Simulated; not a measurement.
Worked calculations on one periodic cell of amorphous Si₁₂Sn₁₂O₃₆: Si12Sn12O36, 60 atoms, volume 1044.7 Å³, made by a melt-quench on the CHGNet potential and relaxed with DFT. O atoms were pushed apart under 1.9 Å during the dynamics, to hinder bonds among them. It is a model cell: composition and starting density were chosen by hand, and all elements were melted together. Cycles of charging were run to anneal it. All values below come from PBE, scalar-relativistic without spin-orbit coupling (plane waves to 420 eV, PAW). Sampling: a 2×2×2 Γ-centred mesh; Fermi-Dirac width 0.02 eV; no spin polarisation. Its volume was relaxed, its shape was free, and it stands at a mean pressure of 0.0 GPa with stress components up to 0.1 GPa; the relaxation ran on the zone centre alone. Its density went from a set 3.90 to 3.72 g/cm³. The cell is small and was quenched far faster than a real film, so it is one sample of the glass.

Four energies for an added electron at PBE on the zone centre alone (charged cells in a uniform background, spin-polarised): neutral at the neutral geometry -100385.298 eV; charged at the neutral geometry -100378.343 eV; charged and relaxed -100378.763 eV; neutral at the charged geometry -100384.643 eV.

### Question
Find the two relaxation energies and their sum, the reorganisation energy.

### Answer
On charging: -100378.343 − (-100378.763) = 0.420 eV. On discharging: -100384.643 − (-100385.298) = 0.655 eV. The sum is 1.075 eV. The carrier's level spreads over 8 of the 60 atoms' worth, so it counts as partly localised, most on one Sn atom with neighbours O 2.09 Å, O 2.13 Å, O 2.26 Å (neutral geometry). The values are uncorrected: the image energy of a point charge in this cell, 2.84 × 14.40 / (2 × 10.1) = 2.0 eV before screening, is screened by electrons alone at the fixed geometry and by ions too after relaxing, and the carrier can be spread before it relaxes, so each term can be off by up to that value times 1/ε∞, some tenths of an eV. PBE's self-interaction favours spread-out carriers, so a hybrid can localise more.

Four energies for a hole at PBE on the zone centre alone (charged cells in a uniform background, spin-polarised): neutral at the neutral geometry -100385.298 eV; charged at the neutral geometry -100389.493 eV; charged and relaxed -100389.600 eV; neutral at the charged geometry -100385.120 eV.

### Question
Find the two relaxation energies and their sum, the reorganisation energy.

### Answer
On charging: -100389.493 − (-100389.600) = 0.107 eV. On discharging: -100385.120 − (-100385.298) = 0.178 eV. The sum is 0.285 eV. The carrier's level spreads over 14 of the 60 atoms' worth, so it counts as partly localised, most on one Sn atom with neighbours O 2.10 Å, O 2.20 Å, O 2.31 Å (neutral geometry). The values are uncorrected: the image energy of a point charge in this cell, 2.84 × 14.40 / (2 × 10.1) = 2.0 eV before screening, is screened by electrons alone at the fixed geometry and by ions too after relaxing, and the carrier can be spread before it relaxes, so each term can be off by up to that value times 1/ε∞, some tenths of an eV. PBE's self-interaction favours spread-out carriers, so a hybrid can localise more.
